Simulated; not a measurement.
Start from CuNi$_{3}$N in the anti-perovskite structure (space group Pm-3m, No. 221; a = 3.6843 Å; non-magnetic; a cell from a computed database, its experimental status unchecked). Axes: x, y, z lie along the cube axes.

Calculations: PBEsol (PAW, no spin-orbit coupling).

Strains are applied to the cell and any free atomic positions relax; under biaxial strain the out-of-plane vector relaxes too.

One change was made to it. Results:

| quantity | base | after |
|---|---|---|
| energy relative to the base (free energy F) | 0 meV/atom | +0.2 meV/atom |
| shortest interatomic distance | 3.481 bohr | 3.481 bohr |
| band gap | zero | zero |

Q: What was done to the base?
A) biaxial strain −2.64 %, plane normal [001], relaxed out of plane
B) tensor shear ε_yz = +0.55 %
C) biaxial strain +4.68 %, plane normal [111], relaxed out of plane

A: B, tensor shear ε_yz = +0.55 %. For comparison, the energy relative to the base in the other runs: biaxial strain −2.64 %, plane normal [001], relaxed out of plane gives +21 meV/atom; biaxial strain +4.68 %, plane normal [111], relaxed out of plane gives +27 meV/atom.

Without a gap, meshes like the base's 13×13×13 leave anisotropic stresses uncertain by several tenths of a GPa, and small strain energies with them. Whether these cells are dynamically stable was not tested. Seeded moments were not kept for the base. All final runs are without spin polarisation.
